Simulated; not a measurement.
Functionals compared on the (100) surface of tetragonal PbTiO3 in its 1x1 cell (cut with top plane O + Pb, bottom plane 2 O + Ti), relaxed from an ideal cut (the real face may reconstruct), with unlike faces, outermost plane spacing 1.92 Å in the ideal cut, in the program (plane waves, PAW). The structure was relaxed with PBE; the other rows are single points on it, each with its references at the same level. The cell has a = 3.84 Å and c = 4.78 Å: PBE stretches tetragonal PbTiO3 along c far beyond the real crystal, so all rows describe this overstretched cell. Cutoff 420 eV (500 eV for r2SCAN). The surface energy is the mean of two unlike faces. HSE06 used the coarser mesh 4x3x1.

Model: 20-atom slab, O12Pb4Ti4, 13.4 Å thick at the start, 7x6x1 mesh, Fermi-Dirac 0.025 eV, dipole correction, all atoms relaxed; held to the start's symmetry, so lower structures may exist; no spin, no spin-orbit, no U. These notes are the PBE run's.

| functional | surface energy (J/m²) | rough cost of the single point |
|---|---|---|
| PBE | 0.60 | – |
| LDA | [?] | about 70 core-seconds (a rough figure) |
| PBEsol | 0.76 | about 70 core-seconds (a rough figure) |
| RPBE | 0.42 | very roughly 70 core-seconds |
| r2SCAN | 0.80 | around 2.3 core-minutes (rough) |
| HSE06 | 0.69 | around 10 core-minutes (rough) |

Q: What belongs in the gaps?

A: 
- LDA, surface energy (J/m²): 0.92

The program is a code for electronic structure.
